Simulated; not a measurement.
MoP (space group P-6m2, No. 187)

```xyz
2
Lattice="3.2350 0.0000 0.0000 -1.6175 2.8016 0.0000 0.0000 0.0000 3.1816" Properties=species:S:1:pos:R:3 pbc="T T T"
Mo     0.0000     0.0000     0.0000
P      1.6175     0.9339     1.5908
```

The values are results of r2SCAN, PAW, 500 eV (no SOC), not measurements. Γ-centred 17×17×15 mesh, Fermi–Dirac width 0.05 eV.

The volume per atom is 14.42 Å³. The density comes out as 7.31 g/cm³, the band gap comes out as zero and the total energy is -2864.091 eV/atom (σ→0; compares only within this code and set-up).

Whether these cells are dynamically stable was not tested. The final runs are not spin-polarised. An odd electron count without spin: MoP.
